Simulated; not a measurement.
Consider a 20-atom cell of La(Ga,In)O3 started in the perovskite structure, site fractions Ga 0.250, In 0.750, short-range order -0.33 among the nearest mixed sites of the first mixed sublattice (0 is random, a negative value favours unlike neighbours), space group P-1 at the end. Its start:

```
CELL_PARAMETERS angstrom
      4.04976     4.04613    -0.01206
     -4.18899     4.18454     0.01301
     -0.02401     0.00115     8.24450
ATOMIC_POSITIONS crystal
  La 0.98430 0.04881 0.99379
  La 0.01531 0.95183 0.50733
  La 0.51549 0.55373 0.99391
  La 0.48371 0.44672 0.50649
  In 0.49995 0.00007 0.25062
  Ga 0.49975 0.00021 0.75043
  In 0.99959 0.50023 0.25051
  In 0.99968 0.50018 0.75060
  O  0.39308 0.95926 0.98777
  O  0.60665 0.04052 0.51333
  O  0.11025 0.45563 0.99824
  O  0.88923 0.54464 0.50290
  O  0.31239 0.69053 0.30811
  O  0.30318 0.71782 0.69162
  O  0.68815 0.30900 0.19217
  O  0.69655 0.28203 0.80934
  O  0.19016 0.19095 0.31166
  O  0.21825 0.19844 0.69487
  O  0.80975 0.80951 0.18976
  O  0.78242 0.80199 0.80633
```

All values below come from PBE (plane waves to 420 eV, PAW). Scalar-relativistic, without spin–orbit coupling; PBE gaps are too small against experiment. Its k-point mesh 4×4×3, Fermi–Dirac width 0.01 eV.

### Question
Predict the alloy's volume, bond lengths and gap.

### Answer
| Property | Result |
|---|---|
| volume per atom | 13.95 Å³ |
| La–O bonds (within 1.22 times the sum of covalent radii) | 2.629 Å on average, from 2.386 to 3.043 (32) |
| In–La bonds (within 1.22 times the sum of covalent radii) | 3.587 Å on average, from 3.318 to 3.905 (24) |
| In–O bonds (within 1.22 times the sum of covalent radii) | 2.193 Å on average, from 2.153 to 2.271 (18) |
| Ga–La bonds (within 1.22 times the sum of covalent radii) | 3.544 Å on average, from 3.295 to 3.874 (8) |
| check of the structure type | not passed: over a tenth of the atoms count other neighbours than the ideal type within 1.2 times their shortest bond (scaled by covalent radii), so no mixing enthalpy is given |
| PBE gap over the mesh and listed points off it | 2.77 eV |
